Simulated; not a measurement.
Start of a relaxation of (Sc,Ti)Al3 alloy cell Al12ScTi3 (Cu3Au (L1_2) type start), prepared with a machine-learned potential:

```yaml
crystal:
  lattice:
    - [4.01280, 4.01280, 4.01280]
    - [-4.01280, 4.01280, -4.01280]
    - [-4.01280, -4.01280, 4.01280]
  atoms:
    - { symbol: Ti, position: [0.00000, 0.50000, 0.50000] }
    - { symbol: Ti, position: [0.00000, 0.00000, 0.00000] }
    - { symbol: Ti, position: [0.50000, 0.00000, 0.50000] }
    - { symbol: Sc, position: [0.50000, 0.50000, 0.00000] }
    - { symbol: Al, position: [0.24548, 0.24548, 0.49096] }
    - { symbol: Al, position: [0.24548, 0.75452, 0.00000] }
    - { symbol: Al, position: [0.75452, 0.75452, 0.50904] }
    - { symbol: Al, position: [0.75452, 0.24548, 0.00000] }
    - { symbol: Al, position: [0.50000, 0.75452, 0.74548] }
    - { symbol: Al, position: [0.50000, 0.24548, 0.25452] }
    - { symbol: Al, position: [0.99096, 0.24548, 0.74548] }
    - { symbol: Al, position: [0.00904, 0.75452, 0.25452] }
    - { symbol: Al, position: [0.24548, 0.50000, 0.25452] }
    - { symbol: Al, position: [0.24548, 0.99096, 0.74548] }
    - { symbol: Al, position: [0.75452, 0.00904, 0.25452] }
    - { symbol: Al, position: [0.75452, 0.50000, 0.74548] }
```

Level of theory: PBE (plane waves to 420 eV, PAW). No spin–orbit coupling; the runs are not spin-polarised. Its k-point mesh 6×6×6, Fermi–Dirac width 0.05 eV.

Held fixed: nothing of the cell; free forces relaxed under 0.03 eV/Å.

**Question.** What does it relax into, and how much energy is released?

**Answer.** The energy falls by 0.052 eV, and the end has space group Im-3m, which the start had and the run cannot lower.

```yaml
crystal:
  lattice:
    - [4.01143, 4.01143, 4.01143]
    - [-4.01143, 4.01143, -4.01143]
    - [-4.01143, -4.01143, 4.01143]
  atoms:
    - { symbol: Ti, position: [0.00000, 0.50000, 0.50000] }
    - { symbol: Ti, position: [0.00000, 0.00000, 0.00000] }
    - { symbol: Ti, position: [0.50000, 0.00000, 0.50000] }
    - { symbol: Sc, position: [0.50000, 0.50000, 0.00000] }
    - { symbol: Al, position: [0.24800, 0.24800, 0.49600] }
    - { symbol: Al, position: [0.24800, 0.75200, 0.00000] }
    - { symbol: Al, position: [0.75200, 0.75200, 0.50400] }
    - { symbol: Al, position: [0.75200, 0.24800, 0.00000] }
    - { symbol: Al, position: [0.50000, 0.75200, 0.74800] }
    - { symbol: Al, position: [0.50000, 0.24800, 0.25200] }
    - { symbol: Al, position: [0.99600, 0.24800, 0.74800] }
    - { symbol: Al, position: [0.00400, 0.75200, 0.25200] }
    - { symbol: Al, position: [0.24800, 0.50000, 0.25200] }
    - { symbol: Al, position: [0.24800, 0.99600, 0.74800] }
    - { symbol: Al, position: [0.75200, 0.00400, 0.25200] }
    - { symbol: Al, position: [0.75200, 0.50000, 0.74800] }
```
